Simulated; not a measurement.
CuI, thickness series

Base system: CuI in the zinc blende structure (space group F-43m, No. 216; a = 6.079 Å). Axes: x, y, z lie along the cube axes.

Free-standing slabs (2 atom(s) a layer) normal to [110] with 15 Å of vacuum; in-plane cell held at bulk.

Computed with PBE (PAW; 420 eV plane waves; spin-orbit coupling left out).

Notes on the quantities. layer's space group: with vacuum; excess energy per area of both faces: slab less bulk energy over the cell's area: twice a surface energy.

```json
[
 {"change": "base", "layer's space group": "–", "band gap": "1.10 eV", "excess energy per area of both faces": "–", "gap character": "–"},
 {"change": "1 layer", "layer's space group": "Pmm2 (No. 25)", "band gap": "2.36 eV", "excess energy per area of both faces": "–", "gap character": "indirect, Z → Γ"},
 {"change": "2 layers", "layer's space group": "Pmn2_1 (No. 31)", "band gap": "1.91 eV", "excess energy per area of both faces": "0.13 J/m²", "gap character": "direct at Γ"},
 {"change": "3 layers", "layer's space group": "Pmm2 (No. 25)", "band gap": "1.13 eV", "excess energy per area of both faces": "0.10 J/m²", "gap character": "indirect, Γ → X"},
 {"change": "4 layers", "layer's space group": "Pmn2_1 (No. 31)", "band gap": "1.62 eV", "excess energy per area of both faces": "0.16 J/m²", "gap character": "direct at Γ"},
 {"change": "5 layers", "layer's space group": "Pmm2 (No. 25)", "band gap": "1.53 eV", "excess energy per area of both faces": "0.16 J/m²", "gap character": "direct at Γ"},
 {"change": "6 layers", "layer's space group": "Pmn2_1 (No. 31)", "band gap": "1.47 eV", "excess energy per area of both faces": "0.16 J/m²", "gap character": "direct at Γ"},
 {"change": "7 layers", "layer's space group": "Pmm2 (No. 25)", "band gap": "1.41 eV", "excess energy per area of both faces": "0.16 J/m²", "gap character": "direct at Γ"}
]
```

The excess energy carries the mismatch between the slab's and the bulk's meshes. Spin-orbit coupling, missing from the scalar runs, can matter with I. No phonon test of stability was made. All final runs are without spin polarisation. Labels are those of the standard path for the cell's own space group.
